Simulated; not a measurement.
Starting structure for CH3 on the 1x1 (111) surface of fcc Ag, one in a 2x2 cell, started at the site 'bridge Ag-Ag (span 2.9 Å)'.

```yaml
crystal:
  lattice:
    - [5.86677, 0.00000, 0.00000]
    - [-2.93338, 5.08077, 0.00000]
    - [0.00000, 0.00000, 26.50000]
  atoms:
    - { symbol: Ag, position: [0.16667, 0.33333, 0.36572] }
    - { symbol: Ag, position: [0.16667, 0.83333, 0.36572] }
    - { symbol: Ag, position: [0.66667, 0.33333, 0.36572] }
    - { symbol: Ag, position: [0.66667, 0.83333, 0.36572] }
    - { symbol: Ag, position: [0.33333, 0.16667, 0.45551] }
    - { symbol: Ag, position: [0.33333, 0.66667, 0.45551] }
    - { symbol: Ag, position: [0.83333, 0.16667, 0.45551] }
    - { symbol: Ag, position: [0.83333, 0.66667, 0.45551] }
    - { symbol: Ag, position: [0.00000, 0.00000, 0.54449] }
    - { symbol: Ag, position: [0.00000, 0.50000, 0.54449] }
    - { symbol: Ag, position: [0.50000, 0.00000, 0.54449] }
    - { symbol: Ag, position: [0.50000, 0.50000, 0.54449] }
    - { symbol: Ag, position: [0.16667, 0.33333, 0.63428] }
    - { symbol: Ag, position: [0.16667, 0.83333, 0.63428] }
    - { symbol: Ag, position: [0.66667, 0.33333, 0.63428] }
    - { symbol: Ag, position: [0.66667, 0.83333, 0.63428] }
    - { symbol: C, position: [0.16667, 0.08333, 0.69843] }
    - { symbol: H, position: [0.34223, 0.08333, 0.71239] }
    - { symbol: H, position: [0.16667, 0.25890, 0.71239] }
    - { symbol: H, position: [0.99110, 0.90777, 0.71239] }
```

The numbers are results of PBE (plane waves to 420 eV, PAW), not measurements.

Model: 20-atom slab, 7.1 Å thick at the start under the adsorbate (thin: gaps and levels are the slab's own), 6x6x1 mesh, Fermi-Dirac 0.1 eV, dipole correction, 8 atoms held, the rest relaxed; no symmetry held; spin-polarised, no spin-orbit, no U, no dispersion correction. Held atoms (counted from 1): 1, 2, 3, 4, 5, 6, 7, 8.

Question: Which atoms move most when this structure relaxes, how far, and what energy is gained?

Answer: the energy falls by 0.44 eV. The run ends with a moment of 0.0 μB a cell. At the end it is bonded to Ag. In PBE it is, or lies within 0.03 eV of, the lowest of the starts that converged. Moves over a fifth of the largest (Å, atoms counted from 1):

| atom | Δx | Δy | Δz |
|---|---|---|---|
| C17 | 0.72 | -1.26 | 0.69 |
| H18 | 0.73 | -1.27 | 0.66 |
| H20 | 0.71 | -1.27 | 0.66 |
| H19 | 0.71 | -1.25 | 0.65 |

Path of the relaxation:

| step | E − E_final (eV) | largest force component (eV/Å) |
|---|---|---|
| 1 | 0.437 | 0.732 |
| 3 | 0.121 | 0.285 |
| 5 | 0.104 | 0.113 |
| 7 | 0.079 | 0.191 |
| 9 | 0.042 | 0.281 |
| 11 | 0.017 | 0.209 |
| 13 | 0.007 | 0.211 |
| 15 | 0.000 | 0.014 |
